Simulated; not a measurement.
Defect: Sr vacancy in tetragonal SrTiO3, charge state -2. Level of theory: PBE, PAW (plane waves to 420 eV).

80-site cell at the relaxed PBE lattice, a 2×2×2 k-point mesh shifted by half a step, smearing 0.01 eV, spin-restricted, no finite-size correction. Energies are static. The charge state is imposed; whether it is stable for some Fermi level was not computed. Forms of the defect that were not tried may lie lower.

Barriers: single points on a 3×3×3 k-point mesh shifted by half a step at the bands' geometries.

The step: one Sr atom jumps into the vacancy from a nearby Sr site; the atom moves 3.86 Å along (0.49, -0.49, 0.00) of the unit cell; the moving atom starts with neighbours 2 O at 2.62, O at 2.66, O at 2.68, O at 2.71, O at 2.75, O at 2.79, 2 O at 2.90, O at 2.90, 2 O at 2.96; 2 Ti at 3.35, Ti at 3.37, Ti at 3.40 Å and ends with O at 2.62, O at 2.63, 2 O at 2.65, O at 2.68, O at 2.71, O at 2.87, O at 2.90, 2 O at 2.92, O at 2.93, O at 2.98; 2 Ti at 3.36, Ti at 3.39, Ti at 3.41 Å.

Problem. Give the migration barrier of this step at the level PBE, PAW.

Solution. 3.28 eV, the same both ways. At the saddle the moving atom has neighbours O at 2.29, 2 O at 2.32, O at 2.35; Ti at 2.94, Ti at 2.97 Å. The saddle point's order was not checked.
